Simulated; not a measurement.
# KI: response to strain

Take KI in the rock salt structure (space group Fm-3m, No. 225; a = 7.182 Å) as the base.

Strains are applied to the cell and any free atomic positions relax.

Method: PBE, scalar-relativistic without spin-orbit coupling.

Candidates:
(a) isotropic strain +2.00 %
(b) isotropic strain +1.50 %
(c) isotropic strain +1.00 %

Notes on the quantities. energy relative to the base: free energy F.

Problem. Order them by energy relative to the base, highest first.

Solution. (a) isotropic strain +2.00 % (+5.1 meV/atom), (b) isotropic strain +1.50 % (+2.9 meV/atom), (c) isotropic strain +1.00 % (+1.3 meV/atom)

No phonon test of stability was made.
